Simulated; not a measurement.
**Pressure series in PbS**

Start from PbS in the rock salt structure (space group Fm-3m, No. 225).

```
CELL_PARAMETERS angstrom
      0.00000     2.95152     2.95152
      2.95152     0.00000     2.95152
      2.95152     2.95152     0.00000
ATOMIC_POSITIONS crystal
  Pb 0.00000 0.00000 0.00000
  S  0.50000 0.50000 0.50000
```

Cell and atoms are relaxed at each pressure.

Levels (PAW): PBEsol (420 eV, no spin-orbit coupling); HSE06 (420 eV, scalar-relativistic without spin-orbit coupling).

Band gaps by level, all at the geometries relaxed with PBEsol:

```csv
case,PBEsol,HSE06
base,0.19 eV,0.72 eV
pressure −2 GPa,0.33 eV,0.88 eV
pressure −1 GPa,0.26 eV,0.80 eV
pressure 0.3 GPa,0.17 eV,0.70 eV
pressure 0.7 GPa,0.15 eV,0.67 eV
pressure 1.5 GPa,0.10 eV,0.61 eV
pressure 10 GPa,zero,zero
```

Single points use the geometry relaxed with PBEsol. The hybrid gap comes from the SCF mesh plus the semilocal run's edge points and a few special points and is an upper bound. Spin-orbit coupling, missing from these runs, narrows the gap of PbS strongly, by an amount comparable to the PBEsol gaps themselves. Load acts through the strain it causes; cell and atoms are relaxed under it. Stability against distortions was not tested. Competing high-pressure phases were not computed: real PbS leaves the rock salt structure well below 10 GPa, so the 10 GPa row is for a hypothetical compressed rock salt crystal. The base started in Pnma and relaxed to Fm-3m at this level. The final runs are not spin-polarised. Gaps under 0.05 eV, about the width of the smearing, are given as zero. A zero or small gap of PbS can be the functional's error rather than a property of the material.
